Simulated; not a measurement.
```
Si
1.0
    3.82497     0.00000     0.00000
   -1.91248     3.31252     0.00000
    0.00000     0.00000     6.32371
Si
4
Direct
  0.33333   0.66667   0.06299
  0.66667   0.33333   0.93701
  0.66667   0.33333   0.56299
  0.33333   0.66667   0.43701
```

Calculation: PBEsol, rigid bands (plane waves, PAW, scalar-relativistic). Geometry: cell and atoms relaxed with PBEsol.

Task: Predict the electron conductivity mass (n e² τ/σ) at 300 K, by direction if it differs.

Result: 0.199 (x), 0.199 (y), 1.14 (z) mₑ.

Task: Predict the hole conductivity mass (n e² τ/σ) at 300 K, by direction if it differs.

Result: 0.36 (x), 0.36 (y), 0.59 (z) mₑ.

Task: And the band gap?

Result: 0.30 eV at this level; semilocal functionals usually fall short of the measured gap.

Rigid bands, one relaxation time for all states, no polarons. Spin-orbit coupling is left out; where it splits the top of the valence band it changes the hole mass and lowers the gap somewhat.

Si (P6_3/mmc) is not the form stable at room temperature and pressure; it is a metastable, high-pressure, high- or low-temperature or hypothetical form.
